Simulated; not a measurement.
Gap of wurtzite MgSe, (0001) cell, strained to MgS (MgSe held in this type, which need not be the stable form; held in plane at the lattice of MgS), on one geometry relaxed at PBE.

Levels used, each named beside its values: r2SCAN (plane waves to 500 eV, PAW); HSE06 (plane waves to 420 eV, PAW). Geometries and values that name no level are of the first. Scalar-relativistic, without spin–orbit coupling. Its k-point mesh 9×9×5, Fermi–Dirac width 0.01 eV. HSE06 ran on meshes of its own (6×6×3); its edges and gaps are taken over the mesh and over extra points off it, mostly where PBE has its edges.

| level | gap (eV) |
|---|---|
| r2SCAN | ___ |
| HSE06 | 3.49 |

Q: Some entries are withheld; supply them.

A: 
- r2SCAN, gap (eV): 3.20
